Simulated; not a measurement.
## (Ti,Zr)O2: TiZr₇O₁₆

A 24-atom cell of (Ti,Zr)O2 started in the rutile structure, site fractions Ti 0.125, Zr 0.875, short-range order -0.14 among the nearest mixed sites of the first mixed sublattice (0 is random, a negative value favours unlike neighbours), space group Pmmm at the end, an ordered arrangement that its symmetry holds.

Method: PBE (plane waves to 420 eV, PAW). No spin–orbit coupling; the runs are not spin-polarised; PBE gaps are too small against experiment. Its k-point mesh 4×4×4, Fermi–Dirac width 0.01 eV.

volume per atom: 12.78 Å³
O–Zr bonds (within 1.22 times the sum of covalent radii): 2.112 Å on average, from 2.089 to 2.147 (42)
O–Ti bonds (within 1.22 times the sum of covalent radii): 2.020 Å on average, from 2.005 to 2.050 (6)
PBE gap over the mesh and listed points off it: 2.61 eV

```
TiZr7O16
1.0
    4.87401     4.87401     0.00000
   -4.86811     4.86811     0.00000
    0.00000     0.00000     6.46106
Zr Ti O
7 1 16
Direct
  0.00000   0.00000   0.99750
  0.00000   0.00000   0.50250
  0.50000   0.50000   0.99739
  0.50000   0.50000   0.50261
  0.50000   0.00000   0.25000
  0.50000   0.00000   0.75000
  0.00000   0.50000   0.25000
  0.00000   0.50000   0.75000
  0.30527   0.00000   0.00043
  0.30527   0.00000   0.49957
  0.81103   0.50000   0.98592
  0.81103   0.50000   0.51408
  0.50000   0.30686   0.25000
  0.50000   0.30470   0.75000
  0.00000   0.80460   0.25000
  0.00000   0.79773   0.75000
  0.50000   0.69314   0.25000
  0.50000   0.69530   0.75000
  0.00000   0.19540   0.25000
  0.00000   0.20227   0.75000
  0.69473   0.00000   0.00043
  0.69473   0.00000   0.49957
  0.18897   0.50000   0.98592
  0.18897   0.50000   0.51408
```
